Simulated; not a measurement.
A structure of cubic KTaO3 (0 0 1) on germanium (0 0 1) (film strained to the substrate, started from cuts of the bulks and a machine-learned relaxation; slabs Ge12 and K2Ta3O8, which can lie off the formulas) off equilibrium:

```
CELL_PARAMETERS angstrom
      4.07294     0.00000    -0.00998
      0.00000     4.07294     0.01274
      0.26915     1.44731    28.80213
ATOMIC_POSITIONS crystal
  Ge 0.93466 0.97800 0.09263
  Ge 0.43543 0.14229 0.04972
  Ge 0.46825 0.43618 0.19199
  Ge 0.96724 0.46080 0.14202
  Ge 0.97460 0.90227 0.29202
  Ge 0.47668 0.91718 0.24179
  Ge 0.46797 0.37214 0.39217
  Ge 0.97107 0.38375 0.34211
  Ge 0.94768 0.84373 0.49163
  Ge 0.45194 0.85396 0.44188
  Ge 0.42008 0.34735 0.58804
  Ge 0.92256 0.32576 0.54040
  K  0.86069 0.82913 0.74811
  Ta 0.35274 0.36556 0.68142
  O  0.88624 0.33832 0.68048
  O  0.38011 0.83302 0.68082
  O  0.37786 0.31138 0.74988
  K  0.85548 0.77403 0.88992
  Ta 0.35366 0.30586 0.81897
  O  0.87661 0.28804 0.81909
  O  0.37125 0.78286 0.81909
  O  0.37289 0.25760 0.88827
  Ta 0.34268 0.25872 0.95659
  O  0.87539 0.23131 0.95755
  O  0.36839 0.72611 0.95735
```

These are PBE (plane waves to 420 eV, PAW) values and carry that method's errors. Spin–orbit coupling is left out; the runs are not spin-polarised. Its k-point mesh 6×6×1, Fermi–Dirac width 0.05 eV.

Question: What forces act on the atoms (eV/Å, in the order given), and what is the pressure?

Answer: 
| atom | Fx | Fy | Fz |
|---|---|---|---|
| Ge1 | 0.047 | 0.046 | -0.093 |
| Ge2 | 0.043 | -0.349 | 0.192 |
| Ge3 | -0.033 | 0.113 | 0.039 |
| Ge4 | -0.047 | -0.007 | 0.341 |
| Ge5 | -0.029 | 0.006 | -0.035 |
| Ge6 | -0.087 | 0.002 | 0.099 |
| Ge7 | -0.083 | -0.040 | -0.064 |
| Ge8 | -0.019 | 0.048 | 0.002 |
| Ge9 | -0.069 | -0.043 | -0.351 |
| Ge10 | 0.026 | 0.068 | -0.030 |
| Ge11 | 0.063 | -0.173 | -0.370 |
| Ge12 | 0.076 | 0.020 | 0.171 |
| K13 | 0.042 | -0.038 | 0.078 |
| Ta14 | -0.357 | 0.419 | 0.821 |
| O15 | 0.257 | 0.050 | -0.226 |
| O16 | -0.054 | -0.211 | -0.245 |
| O17 | 0.178 | -0.170 | 0.019 |
| K18 | 0.042 | -0.038 | -0.101 |
| Ta19 | -0.167 | 0.180 | -0.076 |
| O20 | 0.063 | -0.023 | 0.011 |
| O21 | 0.025 | -0.064 | 0.014 |
| O22 | 0.173 | -0.145 | 0.182 |
| Ta23 | -0.367 | 0.447 | -0.959 |
| O24 | 0.309 | 0.041 | 0.262 |
| O25 | -0.034 | -0.138 | 0.319 |

Pressure: -0.97 GPa.
